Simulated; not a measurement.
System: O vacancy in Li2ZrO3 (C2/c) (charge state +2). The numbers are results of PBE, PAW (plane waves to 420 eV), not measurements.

Settings: 96 host sites, the relaxed PBE lattice, the Γ point alone, smearing 0.01 eV, spin-restricted, no image-charge correction. Energies are static. The charge state is imposed; whether it is stable for some Fermi level was not computed. Forms of the defect that were not tried may lie lower. The start lies 0.52 eV above the lowest site run (PBE).

Barriers: single points on a 2×2×2 k-point mesh shifted by half a step at the bands' geometries (they differ from the bands' own by up to 0.06 eV, and are uncertain by about as much).

Relaxed starting cell (atoms counted from 1):

```
CELL_PARAMETERS angstrom
     10.90742     0.00000    -0.07638
      0.00000     9.07477     0.00000
     -4.14565     0.00000    10.08881
ATOMIC_POSITIONS crystal
  Li 0.25868 0.77073 0.13686
  Li 0.26544 0.76071 0.63184
  Li 0.74742 0.75759 0.13077
  Li 0.75198 0.75040 0.62392
  Li 0.24466 0.24445 0.36823
  Li 0.25976 0.23157 0.85670
  Li 0.74397 0.24630 0.37058
  Li 0.74962 0.24520 0.88326
  Li 0.24774 0.06206 0.15526
  Li 0.26424 0.07464 0.61190
  Li 0.74570 0.07782 0.12758
  Li 0.75330 0.06562 0.59522
  Li 0.24651 0.92464 0.38536
  Li 0.23735 0.93132 0.89416
  Li 0.74900 0.92242 0.37183
  Li 0.73652 0.91873 0.88861
  Zr 0.27362 0.42801 0.14225
  Zr 0.25139 0.40615 0.62439
  Zr 0.74865 0.41184 0.12618
  Zr 0.75176 0.40763 0.62619
  Zr 0.24111 0.59628 0.37893
  Zr 0.25197 0.58844 0.87522
  Zr 0.74373 0.59038 0.37401
  Zr 0.75114 0.58849 0.87640
  O  0.12475 0.24978 0.49968
  O  0.62478 0.24970 0.99985
  O  0.62484 0.24975 0.49974
  O  0.12934 0.75329 0.24414
  O  0.12060 0.74608 0.75564
  O  0.62681 0.75275 0.24766
  O  0.62322 0.74670 0.75219
  O  0.38679 0.07612 0.49402
  O  0.38580 0.07531 0.98874
  O  0.88624 0.07144 0.49413
  O  0.88451 0.07948 0.99301
  O  0.11791 0.94726 0.01043
  O  0.11873 0.92508 0.50701
  O  0.61532 0.92215 0.00650
  O  0.61295 0.92329 0.50114
  O  0.11316 0.07927 0.25732
  O  0.10903 0.07434 0.76279
  O  0.61157 0.07820 0.25513
  O  0.61675 0.07370 0.75907
  O  0.38727 0.92158 0.24439
  O  0.38932 0.92289 0.73899
  O  0.88663 0.92373 0.24216
  O  0.87838 0.91808 0.73304
  Li 0.98960 0.26740 0.14256
  Li 0.00456 0.25501 0.63095
  Li 0.49989 0.25411 0.11639
  Li 0.50543 0.25323 0.62910
  Li 0.98447 0.73859 0.36815
  Li 0.99093 0.72860 0.86309
  Li 0.49803 0.74890 0.37616
  Li 0.50226 0.74188 0.86943
  Li 0.01253 0.56794 0.10537
  Li 0.00352 0.57458 0.61421
  Li 0.51332 0.58062 0.11128
  Li 0.50070 0.57699 0.62823
  Li 0.98573 0.42455 0.38749
  Li 0.00234 0.43729 0.84391
  Li 0.49663 0.43393 0.40443
  Li 0.50391 0.42158 0.87222
  Zr 0.99785 0.91083 0.12451
  Zr 0.00881 0.90314 0.62090
  Zr 0.49870 0.91082 0.12343
  Zr 0.50633 0.90898 0.62589
  Zr 0.99824 0.09304 0.37523
  Zr 0.97613 0.07134 0.85748
  Zr 0.49787 0.09175 0.37352
  Zr 0.50102 0.08747 0.87359
  O  0.36986 0.74746 0.00589
  O  0.37191 0.75079 0.50122
  O  0.88024 0.75178 0.99364
  O  0.87817 0.74846 0.49859
  O  0.35839 0.23831 0.24025
  O  0.37502 0.24781 0.74752
  O  0.87457 0.25129 0.25199
  O  0.89126 0.26092 0.75926
  O  0.13111 0.57434 0.49273
  O  0.13183 0.55190 0.98919
  O  0.63692 0.57622 0.49854
  O  0.63451 0.57728 0.99334
  O  0.36525 0.41978 0.00674
  O  0.36358 0.42791 0.50564
  O  0.86385 0.42391 0.01099
  O  0.86301 0.42308 0.50578
  O  0.37140 0.58139 0.26657
  O  0.36318 0.57540 0.75760
  O  0.86061 0.57633 0.26078
  O  0.86249 0.57771 0.75536
  O  0.14085 0.42502 0.23704
  O  0.13655 0.42000 0.74235
  O  0.63307 0.42571 0.24081
  O  0.63813 0.42125 0.74463
```
Cell charge +2.

End state 1 differs by these moves (Å; atoms that move under 0.15 Å are left out):

| atom | element | Δx | Δy | Δz |
|---|---|---|---|---|
| 1 | Li | 0.09 | -0.29 | 0.08 |
| 2 | Li | -0.12 | -0.04 | -0.14 |
| 3 | Li | -0.23 | -0.06 | -0.08 |
| 5 | Li | 0.11 | 0.03 | 0.18 |
| 6 | Li | -0.09 | -0.01 | 0.24 |
| 8 | Li | -0.05 | 0.11 | -0.14 |
| 9 | Li | -0.05 | 0.28 | 0.06 |
| 11 | Li | -0.21 | -0.01 | 0.20 |
| 12 | Li | -0.26 | 0.08 | 0.32 |
| 13 | Li | 0.21 | -0.03 | -0.22 |
| 14 | Li | 0.53 | -0.07 | -0.44 |
| 16 | Li | 0.48 | 0.03 | -0.29 |
| 17 | Zr | -0.17 | -0.22 | -0.16 |
| 35 | O | 0.29 | -0.22 | 0.02 |
| 36 | O | 0.20 | 2.55 | 0.02 |
| 47 | O | 0.05 | 0.09 | 0.15 |
| 48 | Li | 0.22 | -0.20 | -0.14 |
| 49 | Li | -0.01 | 0.16 | -0.17 |
| 52 | Li | 0.02 | -0.04 | 0.24 |
| 58 | Li | -0.26 | -0.09 | 0.21 |
| 60 | Li | 0.33 | 0.02 | -0.21 |
| 61 | Li | -0.27 | -0.02 | 0.29 |
| 62 | Li | 0.01 | -0.10 | -0.22 |
| 63 | Li | -0.11 | 0.03 | 0.11 |
| 64 | Zr | -0.23 | -0.13 | 0.14 |
| 69 | Zr | 0.19 | 0.36 | 0.05 |
| 76 | O | 0.09 | 0.11 | 0.20 |

**Question.** Give the forward and backward barriers to end state 1 at the level PBE, PAW.

**Answer.** forward 0.92 eV, backward 1.44 eV; at the saddle point atom 36 has neighbours Li at 1.77; Zr at 1.96 Å. The saddle point's order was not checked.

End state 2 differs by these moves (Å; atoms that move under 0.25 Å are left out):

```csv
atom,element,Δx,Δy,Δz
2,Li,-0.13,0.12,-0.18
5,Li,-0.10,-0.09,0.23
6,Li,-0.29,-0.04,-0.05
9,Li,0.38,0.10,-0.53
12,Li,-0.17,0.10,0.28
13,Li,0.20,0.03,-0.20
14,Li,0.10,0.04,-0.23
17,Zr,-0.44,-0.28,-0.04
36,O,0.00,-0.24,-0.10
48,Li,-0.09,-0.15,-0.20
50,Li,0.10,-0.13,0.28
53,Li,-0.04,0.27,0.05
56,Li,-0.48,0.08,0.41
58,Li,-0.40,0.12,0.50
62,Li,0.29,-0.11,-0.42
63,Li,0.26,0.02,-0.22
69,Zr,0.16,0.18,0.15
76,O,0.30,0.12,-0.06
81,O,0.31,0.04,0.05
84,O,-2.41,-1.58,-0.17
```

**Question.** Predict the forward and backward barriers to end state 2 from PBE, PAW.

**Answer.** forward 1.04 eV, backward 1.56 eV; at the saddle point atom 84 has neighbours Li at 1.82, Li at 2.32; Zr at 1.96 Å. The saddle point's order was not checked.
